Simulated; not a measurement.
## Contacts of Pd

Plane-wave PAW runs of the program at PBE, 420 eV, without spin–orbit coupling and spin-polarised for magnetic metals alone: periodic stacks cut from bulk faces, the metal strained to the host, one local minimum each, barriers from the potential line-up. PBE gaps are too small, so electron and hole barriers sum to less than measured.

```
metal face       host face  atoms; faces of host | metal; metal's strain (%)  hole barrier (eV)  electron barrier (eV)
------------  ------------  ------------------------------------------------  -----------------  ---------------------
(1) Pd (001)   C-dia (001)                            104; C/C | Pd/Pd; +1.3               0.41                   3.71
(2) Pd (001)  SiC-3C (001)                           74; Si/Si | Pd/Pd; -0.7                  ?                      ?
(3) Pd (111)   C-dia (111)                             68; C/C | Pd/Pd; +4.6               0.60                   3.53
(4) Pd (111)  SiC-4H (110)               104; CSi/CSi | Pd/Pd; -3.9 and +4.9                  ?                      ?
```

What belongs in the gaps?


- (2) Pd (001), hole barrier (eV): 0.82
- (2) Pd (001), electron barrier (eV): 0.55
- (4) Pd (111), hole barrier (eV): 0.59
- (4) Pd (111), electron barrier (eV): 1.64
